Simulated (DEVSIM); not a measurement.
Structure: TiN/Ta2O5/p-Ge capacitor, at 300 K.

```
layer (left to right)  material  thickness (nm)  Na (cm⁻³)
---------------------  --------  --------------  ---------
1                         Ta2O5            22.0          -
2                            Ge            6300       9e15
```

Metal gate on the left, work function 4.7 eV. Fixed charge at the semiconductor interface 7.3e11 cm⁻² (in units of +e); no interface traps.

The device is made up for the run: typed textbook-type constants, with dimensions and the other settings drawn at random. Values at 300 K.

| parameter | Ta2O5 | Ge |
|---|---|---|
| gap (eV) | 4.4 | 0.664 |
| affinity (eV) | 3.3 | 4 |
| permittivity | 24 | 16 |
| Nc (cm⁻³) | - | 1.04e19 |
| Nv (cm⁻³) | - | 6e18 |

Model (solved in DEVSIM): 1D Poisson equation in equilibrium, Boltzmann statistics, complete ionisation; no quantum confinement or tunnelling. Metal contacts follow the ideal Schottky-Mott rule: no Fermi-level pinning, no interface dipoles.

The gate work function was swept, all else fixed.

| gate work function (eV) | flat-band voltage (V) | threshold voltage (band bending 2φF) (V) |
|---|---|---|
| 4.4 | -0.22 | 0.13 |
| 4.55 | -0.07 | 0.28 |
| 4.7 | 0.08 | 0.43 |
| 4.85 | 0.23 | 0.58 |
| 5 | 0.38 | 0.73 |

From the first row to the last the flat-band voltage goes from -0.22 to 0.38. From the first row to the last the threshold voltage (band bending 2φF) goes from 0.13 to 0.73.
